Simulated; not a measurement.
The reference is HgTe in the zinc blende structure (space group F-43m, No. 216).

```xyz
2
Lattice="0.0000 3.2550 3.2550 3.2550 0.0000 3.2550 3.2550 3.2550 0.0000" Properties=species:S:1:pos:R:3 pbc="T T T"
Te     4.8824     4.8824     4.8824
Hg     0.0000     0.0000     0.0000
```

The other end (x = 1) is HgSb in the zinc blende structure (space group F-43m, No. 216; a hypothetical phase, not in the database extracts checked): 32.75 Å³/atom, gap zero; this end may not be an ambient phase.

Computed with PBEsol (plane waves to 420 eV, PAW, spin-orbit coupling left out), earlier PAW set.

Modification: Sb replaces 50.0 % of the Te, ordered in a cell of 8 atoms (starting symmetry Pmn2_1) and fully relaxed.

Tabulated Pauling electronegativity and covalent radius: Te 2.10, 1.38 Å; Sb 2.05, 1.39 Å.

Starting cell:

```xyz
8
Lattice="0.0000 -3.2274 -3.2274 -6.4547 0.0000 0.0000 0.0000 6.4547 -6.4547" Properties=species:S:1:pos:R:3 pbc="T T T"
Sb    -1.6137    -1.6137    -1.6137
Te    -4.8410     4.8410    -4.8410
Te    -1.6137     1.6137    -4.8410
Sb    -4.8410     1.6137    -1.6137
Hg     0.0000     0.0000     0.0000
Hg    -3.2274     3.2274    -6.4547
Hg     0.0000     3.2274    -3.2274
Hg    -3.2274     0.0000    -3.2274
```

Q: How does this affect the mean first-shell distances and deviation of the volume from the linear?

A: The mean first-shell distances comes out as Te–Hg 2.829 Å (end compound 2.819 Å), Sb–Hg 2.764 Å (end compound 2.771 Å); the deviation of the volume from the linear (Vegard-type) interpolation amounts to -0.3 %.

Each cell is one ordered arrangement of few atoms, which overstates ordering effects compared with a random alloy. Spin-orbit coupling, missing from the scalar runs, can matter with Hg and Te. Stability against distortions was not tested. The final runs are not spin-polarised. An odd electron count without spin: HgSb. The zero or small gap of HgTe can change with the level of theory.

The program is an electronic-structure code.
